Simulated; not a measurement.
The slab is alpha-Al2O3(0001), fully hydroxylated, (sqrt3 x sqrt3)R30 cell, 3 oxygen layers, lowest OH layer fixed; cell 8.3 x 8.3 Å at 120°; about 4 Å thick over its heavy atoms, 18 atoms held. Computed with PBE-D3(BJ) (plane waves to 420 eV, PAW). Sampling: 1x1x1 k points. The slab states were run without spin polarisation. Slab thickness, cell and mesh are as stated and are not converged limits. No zero-point or entropy terms are included. Relaxed states are local minima reached from one prepared geometry each.

One SiH4 a cell is brought to alpha-Al2O3(0001). Relaxed result near the molecule:

```
atom     x (Å)  y (Å)   z (Å)
------  ------  -----  ------
O(0)    -6.375  5.397   6.214
O(2)    -4.090  6.959   6.202
O(3)    -3.913  4.159   6.153
O(4)    -6.319  8.307   6.165
O(5)    -1.558  8.347   6.205
H(48)   -6.186  4.933   7.041
H(50)   -3.116  6.983   6.251
H(51)   -3.605  4.346   7.049
H(52)   -5.910  8.488   7.024
H(53)   -1.343  8.717   7.073
Si(a0)  -4.143  6.936   9.159
H(a1)   -4.528  5.566   8.707
H(a2)   -5.169  7.939   8.767
H(a3)   -4.111  6.894  10.658
H(a4)   -2.782  7.296   8.684
```

What is the adsorption energy against the free SiH4 and the slab before, and how much of it is dispersion?

-0.33 eV (negative: bound); the D3 term gives -0.29 eV of it. Its closest contact to the surface is H(a2) to H(52) at 1.97 Å.
